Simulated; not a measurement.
Starting structure for a constructed model of the (111) surface of germanium, (√3x√3)R30° In adatom at T4 (bottom of the slab: 3 H on 3 bottom sites).

```
CELL_PARAMETERS angstrom
      6.10940     3.52727     0.00000
     -6.10940     3.52727     0.00000
      0.00000     0.00000    30.50000
ATOMIC_POSITIONS crystal
  Ge 0.00000 0.00000 0.31760
  Ge 0.33333 0.66667 0.31760
  Ge 0.66667 0.33333 0.31760
  Ge 0.00000 0.66667 0.34486
  Ge 0.33333 0.33333 0.34486
  Ge 0.66667 0.00000 0.34486
  Ge 0.00000 0.66667 0.42663
  Ge 0.33333 0.33333 0.42663
  Ge 0.66667 0.00000 0.42663
  Ge 0.00000 0.33333 0.45389
  Ge 0.33333 0.00000 0.45389
  Ge 0.66667 0.66667 0.45389
  Ge 0.00000 0.33333 0.53566
  Ge 0.33333 0.00000 0.53566
  Ge 0.66667 0.66667 0.53566
  Ge 0.00000 0.00000 0.56292
  Ge 0.33333 0.66667 0.56292
  Ge 0.66667 0.33333 0.56292
  Ge 0.00000 0.00000 0.64470
  Ge 0.33333 0.66667 0.64470
  Ge 0.66667 0.33333 0.64470
  Ge 0.00000 0.66667 0.67196
  Ge 0.33333 0.33333 0.67196
  Ge 0.66667 0.00000 0.67196
  H  0.00000 0.00000 0.26612
  H  0.33333 0.66667 0.26612
  H  0.66667 0.33333 0.26612
  In 0.00000 0.00000 0.73388
```

Computed with PBE (plane waves to 420 eV, PAW).

Model: 28-atom slab, 14.3 Å thick at the start with caps and adatoms, 5x5x1 mesh, Fermi-Dirac 0.025 eV, dipole correction, 6 atoms held, the rest relaxed; held to the start's symmetry, so lower structures may exist; no spin (no spin-polarised run to compare, though such a face may carry moments), no spin-orbit, no U. Held atoms (counted from 1): 1, 2, 3, 4, 5, 6.

Which atoms move most when this structure relaxes, how far, and what energy is gained?

the energy falls by 0.38 eV. In PBE it is, or lies within 0.01 eV a 1x1 cell of, the lowest of the 2 structures of its composition computed so far; subsurface sites and larger cells were not tried. Moves over a fifth of the largest (Å, atoms counted from 1):

```tsv
atom	Δx	Δy	Δz
Ge19	0.00	0.00	-0.30
Ge16	0.00	0.00	-0.25
Ge20	0.00	0.00	0.15
Ge21	0.00	0.00	0.15
Ge22	-0.11	0.06	0.04
Ge23	0.00	-0.12	0.04
Ge24	0.11	0.06	0.04
Ge17	0.00	0.00	0.10
Ge18	0.00	0.00	0.10
```

Path of the relaxation:

```tsv
step	E − E_final (eV)	largest force component (eV/Å)
1	0.382	1.915
2	0.066	0.219
3	0.008	0.236
4	0.000	0.057
5	0.000	0.013
```
